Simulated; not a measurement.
Take MoSe₂ in the 2H-MoS2 type structure (space group P6_3/mmc, No. 194; a = 3.228 Å, c = 12.347 Å; layered, stacked along the Cartesian z axis) as the base. Axes: x lies along a and z along c of the hexagonal cell.

Modification: uniaxial strain ε_zz = +4.87 %, all other strain components held at zero; the atoms relax in the strained cell.

Levels (PAW): PBEsol-D3(BJ) (420 eV, scalar-relativistic without spin-orbit coupling); PBEsol+SOC (420 eV, with spin-orbit coupling).

The geometry is relaxed with PBEsol-D3(BJ).

| Property | Value |
|---|---|
| PBEsol-D3(BJ) gap character | indirect, Γ → K–Γ (47 % along) |
| PBEsol-D3(BJ) band gap | 0.83 eV |
| PBEsol-D3(BJ) hole mass | 1.2 mₑ along z, 1.00 mₑ across (at Γ) |
| PBEsol-D3(BJ) smallest direct gap | 1.61 eV |

Problem. Predict the gap character, band gap, hole mass and smallest direct gap from PBEsol+SOC.

Solution. The gap character stays indirect, Γ → K–Γ (47 % along); the band gap decreases by 0.01 eV (0.83 eV → 0.82 eV); the hole mass changes from 1.2 mₑ along z, 1.00 mₑ across (at Γ) to 1.2 mₑ along z, 0.99 mₑ across (at Γ); the smallest direct gap falls by 0.046 eV, from 1.61 eV to 1.57 eV.

Single points use the geometry relaxed with PBEsol-D3(BJ). Differences between runs with and without spin-orbit coupling are approximate. Effective masses come from finite differences of ±0.01 Å⁻¹. No phonon test of stability was made.
